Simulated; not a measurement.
## TlCl, response to strain

Take TlCl in the CsCl type structure (space group Pm-3m, No. 221) as the base.

```xyz
2
Lattice="3.7692 0.0000 0.0000 0.0000 3.7692 0.0000 0.0000 0.0000 3.7692" Properties=species:S:1:pos:R:3 pbc="T T T"
Tl     0.0000     0.0000     0.0000
Cl     1.8846     1.8846     1.8846
```

Cartesian axes are those of the cell as printed.

Strains are applied to the cell and any free atomic positions relax; under biaxial strain the out-of-plane vector relaxes too.

Calculations: PBEsol, without spin-orbit coupling.

Notes on the quantities. energy relative to the base: free energy F; in-plane stress: mean in-plane stress (compression positive).

| variant | band gap | energy relative to the base | in-plane stress |
|---|---|---|---|
| base | 1.79 eV | 0 meV/atom | – |
| biaxial strain −3.00 %, plane normal [001], relaxed out of plane | 1.48 eV | +7.6 meV/atom | +1.5 GPa |
| biaxial strain −2.50 %, plane normal [001], relaxed out of plane | 1.54 eV | +5.2 meV/atom | +1.3 GPa |
| biaxial strain −2.00 %, plane normal [001], relaxed out of plane | 1.59 eV | +3.3 meV/atom | +1.0 GPa |
| biaxial strain −0.50 %, plane normal [001], relaxed out of plane | … | +0.2 meV/atom | … |
| biaxial strain +0.50 %, plane normal [001], relaxed out of plane | 1.76 eV | +0.2 meV/atom | -0.3 GPa |
| biaxial strain +1.00 %, plane normal [001], relaxed out of plane | 1.74 eV | +0.8 meV/atom | -0.5 GPa |
| biaxial strain +1.50 %, plane normal [001], relaxed out of plane | 1.71 eV | +1.9 meV/atom | -0.7 GPa |
| biaxial strain +2.00 %, plane normal [001], relaxed out of plane | 1.69 eV | +3.3 meV/atom | -1.0 GPa |
| biaxial strain +2.50 %, plane normal [001], relaxed out of plane | 1.67 eV | +5.2 meV/atom | -1.2 GPa |

Task: Complete the table.

Result: 
- biaxial strain −0.50 %, plane normal [001], relaxed out of plane, band gap: 1.75 eV
- biaxial strain −0.50 %, plane normal [001], relaxed out of plane, in-plane stress: +0.2 GPa

With Tl present, leaving out spin-orbit coupling can change the band edges. No phonon test of stability was made.
